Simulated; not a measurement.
Cu on the 1x1 (100) surface of rock-salt TiC (cut with top plane C + Ti), one in a 1x1 cell, energies for each (9.4 Å²). Energies are against an atom of fcc Cu, without zero-point or thermal terms; each row is named by its start.

Host crystal: rock-salt TiC, a metal or without a clear band gap (PBE).

Level of theory: PBE (plane waves to 420 eV, PAW).

Set-up: 9 atoms, 6.6 Å thick at the start under the adsorbate (thin: gaps and levels are the slab's own); mesh 10x10x1; 0.1 eV smearing; dipole correction on; 4 atoms held, the rest relaxed; each run with such symmetry as its start has; no spin, no spin-orbit, no U, no dispersion correction.

A negative adsorption energy means that the adsorbate is more stable on the surface than in its reference. Starts that drift may end in the same place. Heights count from the host atoms within 0.3 Å of the top one.

```csv
starting site,E_ads (eV),height (Å),nearest host atom (Å),bonded to,Δ work function (eV),lateral drift (Å)
top C,0.72,1.96,C 1.92,C + 4 Ti,0.17,0.0
top Ti,1.82,___,Ti 2.76,Ti,0.32,0.0
hollow C-C-Ti-Ti,___,1.88,C 2.32,2 C + 2 Ti,0.07,0.0
bridge C-Ti (span 2.2 Å),0.72,1.96,C 1.92,C + 4 Ti,0.16,1.1
```

### Question
Some entries are withheld; supply them.

### Answer

- top Ti, height (Å): 2.72
- hollow C-C-Ti-Ti, E_ads (eV): 1.24
